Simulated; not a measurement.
The reference is PbTiO3 in the cubic perovskite structure (space group Pm-3m, No. 221; a = 3.967 Å).

Structures relaxed with PBE (PAW, no spin-orbit coupling), earlier PAW set.

Base:

Simulated powder pattern, Cu Kα, λ = 1.54184 Å (kinematic, ideal powder, no thermal factors, no anomalous dispersion; the 14 strongest lines at most, above 2 %, up to 2θ = 90°):

| 2θ (°) | I/Imax (%) | hkl |
|---|---|---|
| 22.41 | 40 | (100) |
| 31.91 | 100 | (110) |
| 39.34 | 29 | (111) |
| 45.75 | 30 | (200) |
| 51.52 | 21 | (210) |
| 56.86 | 40 | (211) |
| 66.70 | 18 | (220) |
| 71.33 | 11 | (221) |
| 75.85 | 18 | (310) |
| 80.27 | 11 | (311) |
| 84.64 | 6.3 | (222) |
| 88.98 | 5.5 | (320) |

Modification: a hydrostatic pressure of 18 GPa.

Problem. Predict the new powder pattern.

Solution. 
Simulated powder pattern, Cu Kα, λ = 1.54184 Å (kinematic, ideal powder, no thermal factors, no anomalous dispersion; the 14 strongest lines at most, above 2 %, up to 2θ = 90°):

```tsv
2θ (°)	d (Å)	I/Imax (%)	hkl
23.07	3.855	40	(100)
32.86	2.726	100	(110)
40.53	2.226	29	(111)
47.15	1.927	29	(200)
53.13	1.724	21	(210)
58.67	1.574	40	(211)
68.90	1.363	18	(220)
73.74	1.285	11	(221)
78.46	1.219	17	(310)
83.10	1.162	11	(311)
87.70	1.113	6.3	(222)
```

The indices refer to the base's conventional cell; one index is shown for lines that coincide.

Load acts through the strain it causes; cell and atoms are relaxed under it. Whether these cells are dynamically stable was not tested. No other phases were tried under pressure. The final runs are not spin-polarised. Many cubic perovskites are stable only at high temperature; tilts and polar distortions were not tested. This is not the structure that PbTiO3 has at room temperature and ambient pressure.
